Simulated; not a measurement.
**What In interstitial (started 2.66 Å from the nearest host atom) does to InAgTe2**

The reference is an 8-atom supercell of InAgTe2 in the chalcopyrite structure (space group I-42d, No. 122; a = 6.5693 Å, c = 13.0039 Å) at its relaxed geometry.

Modification: one In atom is added in an open site, starting 2.66 Å from the nearest host atom, atoms relaxed at fixed cell.

Level of theory: PBE, scalar-relativistic without spin-orbit coupling, earlier PAW set. Settings: 5×5×5 k-points, 0.05 eV Fermi–Dirac smearing.

```yaml
pressure: 5.3 GPa (base 0.0 GPa)
largest_displacement_of_a_host_atom_from_its_site_in_the_perfect_cell: 0.09 Å
final_site_of_the_added_atom: 2 Ag at 2.84 Å and 2 In at 3.01 Å and 6 Te at 3.07–3.50 Å
```

The cell is small, so the values are those of an ordered compound at a high defect concentration; dilute-limit values will differ. The mesh was chosen for an insulator and is coarse for the gapless case. The starting cell had no symmetry (P1), so none held the atoms in place. Only one starting site is shown, and another may lie lower in energy. All final runs are without spin polarisation. The defect cell is not spin-polarised.
